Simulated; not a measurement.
The parent structure is MgSe in the rock salt structure (space group Fm-3m, No. 225).

MgSe is taken in the cubic space group Fm-3m (No. 225), the rock salt structure, Pearson symbol cF8. Conventional cell: a = b = c = 5.391 Å, α = β = γ = 90.00°. Mg on 4a is surrounded by 6 Se at 2.696 Å (octahedral). Se on 4b has 6 Mg at 2.696 Å (octahedral). (Neighbours: up to the widest gap in distance over summed covalent radii, below 1.35, at either atom; cation-cation and far metal-metal contacts left out.)
(The calculation used a cell of 2 atoms; values per cell refer to that cell.)

Computed with LDA (PAW; 420 eV plane waves; no spin-orbit coupling).

For the base:

The gap character is indirect, Γ → X and the band gap is 1.72 eV. The shortest interatomic distance is 2.696 Å.

Modification: a negative pressure, −1 GPa.

Question: Estimate the effect on the gap character.

Answer: The gap character is still indirect, Γ → X.

Question: What happens to the band gap?

Answer: The band gap shrinks by 0.024 eV, from 1.72 eV to 1.69 eV.

Question: Estimate the effect on the shortest interatomic distance.

Answer: The shortest interatomic distance rises by 0.0135 Å (2.696 Å → 2.709 Å).

Load acts through the strain it causes; cell and atoms are relaxed under it. Gaps are Kohn–Sham eigenvalue differences; semilocal functionals usually give less than the measured gap. No phonon test of stability was made.
